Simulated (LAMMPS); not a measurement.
Dislocation glide with the stress varied; first case: a periodic row of edge dislocations in Al (fcc), 140 Å apart on the (111) plane, under a shear stress of 50 MPa at 300 K (17460 atoms).

Method: classical MD, pair style eam/alloy, file AlCu.eam.alloy; code LAMMPS.

```
stress (MPa)          speed         drag
------------  -------------  -----------
50            1350 ± 11 m/s  1.1e-5 Pa s
100            1679 ± 2 m/s  1.7e-5 Pa s
200            1792 ± 8 m/s  3.2e-5 Pa s
```

Caution: at such speeds drag grows with speed, so τ b / v is not the low-speed coefficient.

Uncertainties are statistical and leave out the potential's own error.
